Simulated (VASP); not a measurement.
# YN: stress against strain

YN (rock salt, Fm-3m, 14.309 Å³/atom and stress up to 0.16 GPa in the relaxed cell, cube axes along x, y and z) under a strain ε along a cube axis (axis z), the other axes held. PBEsol in VASP (plane waves, PAW), 600 eV, 12×12×12 Γ-centred mesh, Gaussian smearing 0.05 eV; ions are relaxed, or left where forces stay under 0.02 eV/Å, within the symmetry of each cell. Stress is positive for a compressed cell.

Here s stands for strain and y for stress zz.

```csv
strain (%),stress zz (GPa)
-1.50,5.55
-1.00,3.53
-0.50,1.63
0.00,-0.16
0.50,-1.85
1.00,-3.43
1.50,-4.92
3.00,?
```

Taking a straight line for y over the 7 complete rows: Means: s 0, y 0.050. About the means, the sum of products is -24.405 and the sum of squares of s is 7.0000; the slope is their ratio. Least squares gives y = 0.050 - 3.4864·s. Residuals (row less fit): 0.270, -0.006, -0.163, -0.210, -0.157, 0.006, 0.260; standard error 0.217 (degrees of freedom: 5). The slope gives the elastic constant C11 = 349 ± 8 GPa (± standard error of the fit, which holds the terms cut off).

Problem. Predict the withheld y at s = 3.00 from the fit, and compare with the calculation.

Solution. y = 0.050 - 3.4864 × 3.0 = -10.409 GPa. The calculation gives -8.84 GPa, 1.569 GPa above the prediction (10.9 % of the range of y in the table once this calculated value is filled in). The row lies outside the fitted rows, so this is an extrapolation. From the scatter of the fitted rows alone, a prediction at this place has a standard error of 0.339 GPa, so the miss is 4.6 times that.

A polynomial of degree 2 through the 12 other runs of the series gives -8.73 there, so most of the miss is curvature that the fit leaves out. This level leaves no gap over 0.05 eV at strain -1.50, -1.00, -0.50 %. Rows are the converged runs of the series near zero and its far end, less any whose ions stayed unrelaxed beside relaxed ones; series whose fitted rows scatter by over a few per cent of the range, as at a crossing or softening among them, aren't shown in this form. Most that stay on the fit to the last digits aren't either.
